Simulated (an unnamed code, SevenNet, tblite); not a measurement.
**Rutile ZnF2, formation enthalpy**

Reference value: -2.64 eV/atom (measured, 298 K, not corrected to a static lattice; as tabulated in Zhang et al. (2018), doi:10.1038/s41524-018-0065-z).

```
level (code)         value (eV/atom)
-------------------  ---------------
GFN1-xTB (tblite)     -0.824 ± 0.009
SevenNet-0                    -2.279
SevenNet-l3i5                 -2.356
LDA (unnamed code)                  -2.497
PBE (unnamed code)                  -2.292
PBEsol (unnamed code)               -2.296
PBE-D3(BJ) (unnamed code)           -2.283
PBE-D4 (unnamed code)           (withheld)
rVV10 (unnamed code)            (withheld)
r²SCAN (unnamed code)           (withheld)
HSE06 (unnamed code)                -2.501
PBE0 (unnamed code)             (withheld)
```

Question: Complete the blanks.

Answer: 
- PBE-D4 (unnamed code), value (eV/atom): -2.317
- rVV10 (unnamed code), value (eV/atom): -2.425
- r²SCAN (unnamed code), value (eV/atom): -2.591
- PBE0 (unnamed code), value (eV/atom): -2.507

Differences against the reference: GFN1-xTB +1.816 eV/atom, SevenNet-0 +0.361 eV/atom, SevenNet-l3i5 +0.284 eV/atom, LDA +0.143 eV/atom, PBE +0.348 eV/atom, PBEsol +0.344 eV/atom, PBE-D3(BJ) +0.357 eV/atom, PBE-D4 +0.323 eV/atom, rVV10 +0.215 eV/atom, r²SCAN +0.049 eV/atom, HSE06 +0.139 eV/atom, PBE0 +0.133 eV/atom.

Leaving aside SevenNet-0 (doubt noted below), SevenNet-l3i5 (doubt noted below): Of the ranked levels r²SCAN (+0.049 eV/atom) comes nearest. Farthest off among them: GFN1-xTB (+1.816 eV/atom). A second code gives values about 0.08 eV per F atom lower than the unnamed code's, a shift comparable to r²SCAN's whole difference, so the size and sign of that small difference aren't settled.

The reference isn't brought to a static lattice, while the calculations are for one, so the differences are not the levels' errors alone.  A ± on a computed value is a rough bar: the spread of its extrapolation, a floor set from checks against published values, or a statistical error. GFN1-xTB: the method was fitted mainly to molecules. GFN1-xTB: the run uses a supercell at the zone centre in place of a k mesh. SevenNet-0, SevenNet-l3i5: a reference is a gas molecule, outside the model's training data. HSE06, PBE0: exact exchange on metals is sensitive to the k mesh and can open a false gap. Values are at the level's own relaxed cell; PBE0 at the r²SCAN cell. The zinc metal under HSE06 and PBE0 is a single-point run, not relaxed at that level. The unnamed code's density-functional and Hartree–Fock values are scalar-relativistic unless marked +SOC, with PAW data made under PBE.

Machine-learned potentials (SevenNet-0, SevenNet-l3i5) are trained on DFT data: a solid inside that data is no test of them.

Differences are worked out from the printed values.
